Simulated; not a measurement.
Start of a relaxation of (Si,Sn) alloy cell SnSi3 (diamond start), prepared with a machine-learned potential:

```yaml
crystal:
  lattice:
    - [0.00547, 5.76443, 5.77370]
    - [5.76492, 0.00447, 5.77470]
    - [5.76962, 5.77013, -0.00023]
  atoms:
    - { symbol: Si, position: [0.99812, 0.99839, 0.00091] }
    - { symbol: Si, position: [0.01604, 0.01779, 0.48212] }
    - { symbol: Si, position: [0.99519, 0.48996, 0.02441] }
    - { symbol: Si, position: [0.99646, 0.48972, 0.48941] }
    - { symbol: Si, position: [0.48885, 0.99515, 0.02621] }
    - { symbol: Si, position: [0.48854, 0.99626, 0.48907] }
    - { symbol: Sn, position: [0.49552, 0.49524, 0.00352] }
    - { symbol: Sn, position: [0.51923, 0.51529, 0.48246] }
    - { symbol: Si, position: [0.12391, 0.12458, 0.12455] }
    - { symbol: Si, position: [0.12394, 0.12445, 0.62519] }
    - { symbol: Si, position: [0.10325, 0.63453, 0.13058] }
    - { symbol: Sn, position: [0.09886, 0.63053, 0.63532] }
    - { symbol: Si, position: [0.63442, 0.10353, 0.13042] }
    - { symbol: Sn, position: [0.62925, 0.09528, 0.63791] }
    - { symbol: Si, position: [0.64213, 0.64244, 0.09859] }
    - { symbol: Si, position: [0.64341, 0.64375, 0.61467] }
```

These are PBE (plane waves to 420 eV, PAW) values and carry that method's errors. Spin–orbit coupling is left out. Its k-point mesh 4×4×4, Fermi–Dirac width 0.01 eV.

Held fixed: nothing of the cell; free forces relaxed under 0.03 eV/Å.

Problem. What does it relax into, and how much energy is released?

Solution. The energy falls by 0.240 eV, and the end has space group P1.

```yaml
crystal:
  lattice:
    - [0.02205, 5.75235, 5.78567]
    - [5.75228, 0.02209, 5.78564]
    - [5.77421, 5.77422, 0.00017]
  atoms:
    - { symbol: Si, position: [0.99772, 0.99783, 0.00169] }
    - { symbol: Si, position: [0.01255, 0.01243, 0.48693] }
    - { symbol: Si, position: [0.99451, 0.49460, 0.01777] }
    - { symbol: Si, position: [0.99479, 0.49455, 0.49210] }
    - { symbol: Si, position: [0.49412, 0.99457, 0.01833] }
    - { symbol: Si, position: [0.49407, 0.99484, 0.49197] }
    - { symbol: Sn, position: [0.49913, 0.49953, 0.00005] }
    - { symbol: Sn, position: [0.51442, 0.51284, 0.48608] }
    - { symbol: Si, position: [0.12358, 0.12404, 0.12783] }
    - { symbol: Si, position: [0.12354, 0.12399, 0.62349] }
    - { symbol: Si, position: [0.10544, 0.63013, 0.13170] }
    - { symbol: Sn, position: [0.10794, 0.62872, 0.63127] }
    - { symbol: Si, position: [0.63001, 0.10581, 0.13158] }
    - { symbol: Sn, position: [0.62893, 0.10645, 0.63190] }
    - { symbol: Si, position: [0.63804, 0.63813, 0.10999] }
    - { symbol: Si, position: [0.63834, 0.63842, 0.61263] }
```
